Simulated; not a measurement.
A computed series for hypothetical diamond Cr: thickness series

Base system: Cr in the diamond structure (space group Fd-3m, No. 227; a = 5.0080 Å; non-magnetic; a hypothetical phase, not in the database extracts checked). Axes: x, y, z lie along the cube axes.

Free-standing slabs (2 atom(s) a layer) normal to [110] with 15 Å of vacuum; in-plane cell held at bulk. The atoms were relaxed from their bulk positions without spin polarisation. The thicker slabs rearrange strongly, so the layer count describes the starting structure, and the distances can jump from one thickness to the next.

Computed with DFT with PBEsol, PAW potentials and a 420 eV plane-wave cutoff, no spin-orbit coupling.

Notes on the quantities. layer's space group: with vacuum.

| change | layer's space group | thickness between the outermost nuclei | shortest interatomic distance |
|---|---|---|---|
| base | – | – | 4.098 bohr |
| 1 layer | Pmma (No. 51) | – | 4.073 bohr |
| 2 layers | Pmna (No. 53) | 1.61 Å | (withheld) |
| 3 layers | Pmma (No. 51) | 2.39 Å | 4.249 bohr |
| 4 layers | Pmna (No. 53) | 5.77 Å | (withheld) |
| 5 layers | Pmma (No. 51) | 7.00 Å | 3.249 bohr |
| 6 layers | Pmna (No. 53) | 7.56 Å | (withheld) |
| 7 layers | Pmma (No. 51) | 9.36 Å | (withheld) |

Q: What belongs in the blanks?

A: 
- 2 layers, shortest interatomic distance: 3.944 bohr
- 4 layers, shortest interatomic distance: 3.101 bohr
- 6 layers, shortest interatomic distance: 3.195 bohr
- 7 layers, shortest interatomic distance: 3.242 bohr

Whether these cells are dynamically stable was not tested. Seeded moments were not kept for the base. The final runs are not spin-polarised, and no magnetic state was tried for the slabs. Thin Cr layers are likely to be magnetic, so the slabs' distances hold for the non-magnetic state only and may differ much from those of the ground state.
